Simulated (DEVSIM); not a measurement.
**illuminated In0.49Ga0.51P p-on-n cell, one wavelength**

System: illuminated In0.49Ga0.51P p-on-n cell, one wavelength, at 400 K.

| layer (left to right) | material | thickness (μm) | Nd (cm⁻³) | Na (cm⁻³) | τn (s) | τp (s) | absorption coefficient (cm⁻¹) |
|---|---|---|---|---|---|---|---|
| 1 | In0.49Ga0.51P | 0.510 | - | 3.3e18 | 1.1e-10 | 1.3e-9 | 10000 |
| 2 | In0.49Ga0.51P | 0.570 | 8.4e15 | - | 3.9e-9 | 3.9e-9 | 10000 |

Left contact: ohmic, minority electron recombination velocity 3000 cm/s. Right contact: ohmic, minority hole recombination velocity 30 cm/s. Voltage is applied to the left contact. Recombination: SRH at mid-gap, radiative, Auger. Light enters at the left, 3.4e16 photons cm⁻² s⁻¹, one pass, no reflection. Mobility is μmin + (μ − μmin)/(1 + (N/Nref)^α).

This is a model device: material constants are rounded textbook-type values typed into the input, and sizes, dopings and lifetimes were drawn at random. Values at 300 K; Nc and Nv go as T^1.5, mobilities as T to minus their exponent, the gap by Varshni's rule with the affinity fixed.

| parameter | In0.49Ga0.51P |
|---|---|
| gap (eV) | 1.89 |
| affinity (eV) | 4 |
| permittivity | 11.8 |
| Nc (cm⁻³) | 9e17 |
| Nv (cm⁻³) | 1.3e19 |
| μn (cm²/Vs) | 1500 |
| μp (cm²/Vs) | 80 |
| μn,min | 400 |
| μp,min | 15 |
| Nref,n | 2e16 |
| Nref,p | 1.5e17 |
| αn | 0.7 |
| αp | 0.8 |
| T exponent of μn | 1.66 |
| T exponent of μp | 2 |
| B (cm³/s) | 1e-10 |
| Cn (cm⁶/s) | 3e-30 |
| Cp (cm⁶/s) | 3e-30 |
| Varshni α (eV/K) | 0.0005 |
| Varshni β (K) | 250 |

Simulated with DEVSIM: 1D drift-diffusion, Boltzmann statistics, complete ionisation; no tunnelling, impact ionisation, image-force lowering or self-heating.

```json
{
 "potential_step_across_the_device_at_zero_bias": "1.611 V",
 "largest_field_in_the_device_at_zero_bias": "120000 V/cm",
 "Dark forward voltage at 1 A/cm²": "1.299 V",
 "Dark forward voltage at 100 A/cm²": "1.530 V",
 "short_circuit_current": "2.81 mA/cm²",
 "open_circuit_voltage": "1.001 V",
 "fill_factor": "0.77",
 "largest_power": "2.16 mW/cm²",
 "share_of_generated_pairs_collected_at_short_circuit": "0.780"
}
```

Current under light (generator sign):

```
V (V)  J (mA/cm²)
-----  ----------
0.00         2.81
0.16         2.81
0.34         2.80
0.50         2.80
0.68         2.77
0.86         2.49
0.88         2.39
0.90         2.24
0.92         2.03
0.94         1.75
0.96         1.35
0.98        0.803
1.00       0.0291
1.02        -1.06
```

Dark forward current:

```csv
V (V),J (A/cm²)
0.05,8.0e-10
0.20,1.2e-8
0.30,5.6e-8
0.45,5.4e-7
0.55,2.4e-6
0.70,2.4e-5
0.80,0.00011
0.95,0.0012
1.05,0.0064
1.20,0.11
1.30,1.0
1.45,21
1.55,150
1.70,4100
```
